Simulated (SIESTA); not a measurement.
**Input and output of a self-consistent single point for As (R-3m, 2 atoms in the cell) (SIESTA)**

Computed with GGA PBE, numerical atomic orbitals DZP, PseudoDojo PBE standard norm-conserving potentials (rewritten from UPF to PSML) run with SIESTA.

Input:

```
# files in the folder: As.psml (PseudoDojo PBE standard)
SystemName  As
SystemLabel siesta

NumberOfAtoms                2
NumberOfSpecies              1
%block ChemicalSpeciesLabel
  1 33 As
%endblock ChemicalSpeciesLabel
LatticeConstant              1.0 Ang
%block LatticeVectors
     1.850375000    1.068315000    3.650995000
    -1.850375000    1.068315000    3.650995000
     0.000000000   -2.136629000    3.650995000
%endblock LatticeVectors
AtomicCoordinatesFormat      Ang
%block AtomicCoordinatesAndAtomicSpecies
    -0.000000000    0.000000224    2.458178424  1
     0.000000000    0.000000776    8.494806576  1
%endblock AtomicCoordinatesAndAtomicSpecies

XC.functional                GGA
XC.authors                   PBE
PAO.BasisSize                DZP
PAO.EnergyShift              0.01 Ry
MeshCutoff                   400 Ry
%block kgrid.MonkhorstPack
    9   0   0  0.0
    0   9   0  0.0
    0   0   9  0.0
%endblock kgrid.MonkhorstPack
OccupationFunction           FD
ElectronicTemperature        1160.45 K

MaxSCFIterations             150
SCF.Mixer.Method             Pulay
SCF.Mixer.Weight             0.25
SCF.Mixer.History            6
SCF.DM.Tolerance             1.0E-05
Diag.ParallelOverK           true
WriteForces                  true
```

The program printed (abridged):

```
reinit: Reading from file input.fdf

reinit: System Name: As
reinit: System Label: siesta

coor:   Atomic-coordinates input format  =     Cartesian coordinates
coor:                                          (in Angstroms)

siesta: Atomic coordinates (Bohr) and species
siesta:     -0.00000   0.00000   4.64528  1        1
siesta:      0.00000   0.00000  16.05286  1        2

siesta: System type = bulk

initatomlists: Number of atoms, orbitals, and projectors:      2    36    36

siesta: ******************** Simulation parameters ****************************
redata: Spin configuration                          = none
redata: Time-Reversal Symmetry                      = T
redata: Number of Atomic Species                    =        1
redata: Mesh Cutoff                                 =   400.0000 Ry
redata: Net charge of the system                    =     0.0000 |e|
redata: Min. number of SCF Iter                     =        0
redata: Max. number of SCF Iter                     =      150
redata: SCF convergence failure will abort job
redata: SCF mix quantity                            = Hamiltonian
redata: Mix DM or H after convergence               =   F
redata: Recompute H after scf cycle                 =   F
redata: Mix DM in first SCF step                    =   T
redata: No kicks to SCF
redata: DM Mixing Weight for Kicks                  =     0.5000
redata: Require Harris convergence for SCF          =   F
redata: Harris energy tolerance for SCF             =     0.000100 eV
redata: Require DM convergence for SCF              =   T
redata: DM tolerance for SCF                        =     0.000010
redata: Require EDM convergence for SCF             =   F
redata: EDM tolerance for SCF                       =     0.001000 eV
redata: Require H convergence for SCF               =   T
redata: Hamiltonian tolerance for SCF               =     0.001000 eV
redata: Require (free) Energy convergence for SCF   =   F
redata: (free) Energy tolerance for SCF             =     0.000100 eV
redata: Using DFT-D3 dispersion                     =   F
redata: Using Saved Data (generic)                  =   F
redata: Method of Calculation                       = Diagonalization
redata: Electronic Temperature                      =  1160.4500 K
redata: Number of TDED substeps                     =        3
redata: Dynamics option                             = Single-point calculation
redata: Save all siesta data in one NC              =   F
redata: ***********************************************************************

%block SCF.Mixers
  Pulay
%endblock SCF.Mixers

%block SCF.Mixer.Pulay
  # Mixing method
  method pulay
  variant stable

  # Mixing options
  weight 0.2500
  weight.linear 0.2500
  history 6
%endblock SCF.Mixer.Pulay

DM_history_depth set to one: no extrapolation allowed by default for geometry relaxation
Size of DM history Fstack: 1
Total number of electrons:    30.000000
Total ionic charge:    30.000000

* ProcessorY, Blocksize:    1  37

* Orbital distribution balance (max,min):    36    36

 Kpoints in:          405 . Kpoints trimmed:          365

siesta: k-grid: Number of k-points = 365
siesta: k-points from Monkhorst-Pack grid
siesta: k-cutoff (effective) =    16.653 Ang
siesta: k-point supercell and displacements
siesta: k-grid:     9     0     0      0.000
siesta: k-grid:     0     9     0      0.000
siesta: k-grid:     0     0     9      0.000

diag: Algorithm                                     = D&C
diag: Parallel over k                               =   F
diag: Use parallel 2D distribution                  =   F
diag: Parallel block-size                           = 37
diag: Parallel distribution                         =     1 x     1
diag: Used triangular part                          = Lower
diag: Absolute tolerance                            =  0.100E-15
diag: Orthogonalization factor                      =  0.100E-05
diag: Memory factor                                 =  1.0000

superc: Internal auxiliary supercell:     5 x     5 x     5  =     125
superc: Number of atoms, orbitals, and projectors:    250   4500   4500

                        Single-point calculation

superc: Internal auxiliary supercell:     5 x     5 x     5  =     125
superc: Number of atoms, orbitals, and projectors:    250   4500   4500

outcell: Unit cell vectors (Ang):
        1.850375    1.068315    3.650995
       -1.850375    1.068315    3.650995
        0.000000   -2.136629    3.650995

outcell: Cell vector modules (Ang)   :    4.230242    4.230242    4.230242
outcell: Cell angles (23,13,12) (deg):     51.8782     51.8782     51.8782
outcell: Cell volume (Ang**3)        :     43.3033
new_DM -- step:     1
Initializing Density Matrix...

Attempting to read DM from file... Failed...
DM filled with atomic data:

InitMesh: MESH = 48 x 48 x 48 = 110592
InitMesh: Mesh cutoff (required, used) =   400.000   477.707 Ry

stepf: Fermi-Dirac step function

        iscf     Eharris(eV)        E_KS(eV)     FreeEng(eV)     dDmax    Ef(eV) dHmax(eV)
   scf:    1    -5770.299323    -5769.555960    -5769.563035  0.545234 -2.676761  1.765902
   scf:    2    -5769.703673    -5769.633934    -5769.640875  0.019203 -2.757194  1.170944
   scf:    3    -5769.695112    -5769.673827    -5769.681073  0.030441 -2.895007  0.162242
   scf:    4    -5769.675682    -5769.674934    -5769.681970  0.010478 -2.908238  0.010014
   scf:    5    -5769.674909    -5769.674923    -5769.681979  0.001116 -2.904778  0.008399
   scf:    6    -5769.674921    -5769.674922    -5769.681981  0.000437 -2.902287  0.000219
   scf:    7    -5769.674923    -5769.674922    -5769.681981  0.000015 -2.902297  0.000029
   scf:    8    -5769.674922    -5769.674922    -5769.681981  0.000002 -2.902299  0.000006

SCF Convergence by DM+H criterion
max |DM_out - DM_in|         :     0.0000015330
max |H_out - H_in|      (eV) :     0.0000056897
SCF cycle converged after 8 iterations

Using DM_out to compute the final energy and forces

siesta: E_KS(eV) =            -5769.6749

siesta: E_KS - E_eggbox =     -5769.6749

siesta: Atomic forces (eV/Ang):
     1    0.000000   -0.000002    1.581491
     2    0.000000    0.000002   -1.581491
   Tot    0.000000   -0.000000   -0.000000
   Max    1.581491
   Res    0.913074    sqrt( Sum f_i^2 / 3N )
   Max    1.581491    constrained

Stress tensor Voigt[x,y,z,yz,xz,xy] (kbar):     -119.76     -119.76      -58.65        0.00       -0.00        0.00
(Free)E + p*V (eV/cell)    -5766.9956
Target enthalpy (eV/cell)    -5769.6820

siesta: Program's energy decomposition (eV):
siesta: Ebs     =      -881.408397
siesta: Eions   =      5970.801903
siesta: Ena     =       178.472609
siesta: Ekin    =      4157.814111
siesta: Enl     =     -2850.571077
siesta: Eso     =         0.000000
siesta: Edftu   =         0.000000
siesta: DEna    =         9.312769
siesta: DUscf   =         0.223051
siesta: DUext   =         0.000000
siesta: Ex      =     -1227.787026
siesta: Ec      =       -66.337456
siesta: Exc     =     -1294.124482
siesta: Eharris =     -5769.674922
siesta: Etot    =     -5769.674922
siesta: FreeEng =     -5769.681981

siesta: Atomic forces (eV/Ang):
siesta:      1    0.000000   -0.000002    1.581491
siesta:      2    0.000000    0.000002   -1.581491
siesta: ----------------------------------------
siesta:    Tot    0.000000   -0.000000   -0.000000

siesta: Stress tensor (static) (eV/Ang**3):
siesta:    -0.074749   -0.000000    0.000000
siesta:     0.000000   -0.074749    0.000000
siesta:    -0.000000    0.000000   -0.036609

siesta: Cell volume =         43.303344 Ang**3

siesta: Pressure (static):
siesta:                Solid            Molecule  Units
siesta:           0.00067565          0.00147604  Ry/Bohr**3
siesta:           0.06203557          0.13552391  eV/Ang**3
siesta:          99.39194224        217.13324037  kBar
```

The run converged in 8 iterations.

The starting cell comes from a database of computed structures (which also holds hypothetical and non-ambient phases and stackings), without a prior relaxation at this level. Its lattice was rescaled by a random factor within 2.5 % of one. Values carry the incompleteness of an atom-centred basis. With a pressure of about 10 GPa the cell is away from its equilibrium volume at this level. Forces in this geometry exceed 1 eV/Å.
